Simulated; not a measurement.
Start from YN in the rock salt structure (space group Fm-3m, No. 225).

```
CELL_PARAMETERS angstrom
      0.00000     2.45292     2.45292
      2.45292     0.00000     2.45292
      2.45292     2.45292     0.00000
ATOMIC_POSITIONS crystal
  Y  0.00000 0.00000 0.00000
  N  0.50000 0.50000 0.50000
```

Cartesian axes are those of the cell as printed.

Calculations: PBE/PAW, without spin-orbit coupling.

One thing is altered: uniaxial strain ε_xx = −2.13 %, all other strain components held at zero; the atoms relax in the strained cell.

Task: Predict the stress tensor and what it implies for the stiffness.

Result: Stress of the strained cell less that of the base (GPa, compression positive):
```
   7.63    0.00    0.00
   0.00    1.83    0.00
   0.00    0.00    1.83
```

Then −Δσ_ii/ε with ε = -0.0213 gives secant stiffness values (nonlinear terms included at this strain): C11 ≈ 358 GPa, C12 ≈ 86 GPa and C13 ≈ 86 GPa.

As a check, the harmonic strain energy −½ V₀ Δσ:ε is 7.5 meV/atom; the computed energy rise is 7.2 meV/atom.

Whether these cells are dynamically stable was not tested. The base started in P3_121 and relaxed to Fm-3m at this level.
